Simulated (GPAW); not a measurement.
GPAW run on GeTe (R3m, 2 atoms in the cell): self-consistent single point.

Method: LDA (Perdew-Wang 92), GPAW PAW datasets LDA (gpaw-data 1.0.1) (plane waves; GPAW).

```
GeTe
1.0
    2.08926     1.20623     3.66983
   -2.08926     1.20623     3.66983
    0.00000    -2.41247     3.66983
Ge Te
1 1
Direct
  0.99223   0.99223   0.99223
  0.52878   0.52878   0.52878
```

Reference input (self-consistent single point, DFT LDA (Perdew-Wang 92), plane waves, GPAW PAW datasets LDA (gpaw-data 1.0.1)): mode = pw; ecut = 550 eV; xc = LDA; kpts = 8 8 8; mesh shift (steps) = 0 0 0; occupations.name = methfessel-paxton; occupations.width = 0.01 eV; occupations.order = 0; nbands = -8; convergence.bands = -6; symmetry.symmorphic = false; symmetry.tolerance = 0.0005. This run's input differs from it in these lines:

```diff
@@ -12,3 +12,3 @@
 
-calc = GPAW(mode={'name': 'pw', 'ecut': 550},
+calc = GPAW(mode={'name': 'pw', 'ecut': 960},
             xc='LDA',
```

Log, with long lists cut:

```
     iter     time        total  log10-change:
                         energy   eigst   dens
iter:   1 --:--:--    -9.240490   +0.14
iter:   2 --:--:--    -9.241051   -0.82  -1.25
iter:   3 --:--:--    -9.223850   -2.38  -1.27
iter:   4 --:--:--    -9.224168   -3.54  -1.66
iter:   5 --:--:--    -9.220797c  -3.72  -1.87
iter:   6 --:--:--    -9.220784c  -5.42  -2.54
iter:   7 --:--:--    -9.220716c  -5.27  -2.64
iter:   8 --:--:--    -9.220712c  -5.95  -3.12
iter:   9 --:--:--    -9.220708c  -6.43  -3.28
iter:  10 --:--:--    -9.220708c  -7.39  -3.86
iter:  11 --:--:--    -9.220708c  -8.51c -4.11c
Converged after 11 iterations.

Dipole moment: (0.000000, -0.000000, 2.649822) |e|*Ang

Energy contributions relative to reference atoms: (reference = -241655.313858)

Kinetic:        +12.528181
Potential:      -12.874617
External:        +0.000000
XC:              -8.987999
Entropy (-ST):   -0.000000
Local:           +0.113727
SIC:             +0.000000
--------------------------
Free energy:     -9.220708
Extrapolated:    -9.220708

Showing only first 2 kpts
 Kpt  Band  Eigenvalues  Occupancy
  0     3      4.04309    2.00000
  0     4      4.04309    2.00000
  0     5      8.13468    0.00000
  0     6      8.87257    0.00000

  1     3      4.11404    2.00000
  1     4      4.78104    2.00000
  1     5      7.26679    0.00000
  1     6      7.66632    0.00000

Fermi level: 5.87461

Gap: 0.532 eV
Transition (v -> c):
   [... lines left out ...]
Direct/indirect transitions are different
Direct gap: 0.770 eV
Transition at: (s=0, k=44, n=4, [0.50, 0.00, 0.00])
Energy (eV): -9.220708

Forces in eV/Ang:
  0 Ge    0.00000   -0.00000    0.09428
  1 Te    0.00000    0.00000   -0.10614

Stress tensor:
     0.016237    -0.000000    -0.000000
     0.000000     0.016237     0.000000
    -0.000000     0.000000     0.018648
Stress (GPa, Voigt): [ 2.6015  2.6015  2.9877  0.     -0.     -0.    ]
```

The run converged in 11 iterations. GPAW prints stress with tension positive. Against the reference run the free energy falls by 1.7 meV/atom, the pressure hardly changes (-2.76 to -2.73 GPa), the largest force stays at 0.106 eV/Å and the gap on the mesh hardly changes (0.531 to 0.532 eV).

The starting cell comes from a database of computed structures (which also holds hypothetical and non-ambient phases and stackings), without a prior relaxation at this level. Its lattice was rescaled by a random factor within 2.5 % of one. Spin-orbit coupling is off.

Cost on one core of a shared machine: roughly 50 s.
